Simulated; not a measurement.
## zinc-blende BN: the defect Si on the B site + N vacancy (Si_B+V_N)

The numbers are results of PBE, PAW (plane waves to 420 eV), not measurements. A supercell of 64 sites (2×2×2 repeats of a cell of 8 atoms) was used; the energies come from a 2×2×2 shifted sampling of its zone. Sites at the start: the B site; N 1.57 Å away. Finite-size correction: monopole term and site-potential alignment. Dielectric constants: PBE linear response of the host. Host gap at this level: 4.46 eV. Finite-size and sampling errors can reach tenths of an eV here. The semilocal functional narrows the gap, so deep levels can fall outside it. Spin–orbit coupling is left out. Each state is the lowest found from its start.

Formation energies E_f are given with the Fermi level at the valence-band maximum. Chemical conditions: N-rich (Δμ(B) = -2.35 eV, Δμ(N) = 0.00 eV, Δμ(Si) = -2.47 eV, bounded by beta Si3N4; only phases computed here count, gases as isolated molecules at 0 K). Reference phases: B: alpha boron, N: N2 molecule in a box, Si: silicon.

The name describes the start; the neighbours show where the atoms ended.

Charges with a result: +2, +1, 0, −1. Others weren't obtained, and one of them could lie lower, also by skipping a charge.

| charge | moment (μB) | largest move off a lattice site (Å) | neighbours of the last Si atom of the defect at the end (Å) | image correction with alignment (eV) | E_f, N-rich (eV) | above the lowest spin state (eV) |
|---|---|---|---|---|---|---|
| +2 | not spin-polarised | 0.28 | N 1.75, N 1.75, N 1.75 | 1.20 | 4.23 | 0.00 |
| +1 | 1.0 | 0.43 | N 1.79, N 1.80, N 1.83, B 2.25, B 2.35, B 2.39 | 0.29 | 6.05 | 0.00 |
| 0 | 2.0 | 0.57 | N 1.87, N 1.87, N 1.87, B 2.18, B 2.18, B 2.18 | 0.00 | 8.19 | 0.00 |
| −1 | 1.0 | 0.71 | N 1.94, N 1.94, B 1.99, N 2.00, B 2.08, B 2.08 | 0.35 | 11.25 | 0.00 |

Transition levels above the valence-band maximum: ε(+2/+1) = 1.82 eV; ε(+1/0) = 2.14 eV; ε(0/−1) = 3.06 eV. On the lower envelope of the bound states, inside the gap: (+2/+1) at 1.82 eV; (+1/0) at 2.14 eV; (0/−1) at 3.06 eV.

All states together cost about 27 core-minutes (a rough figure).
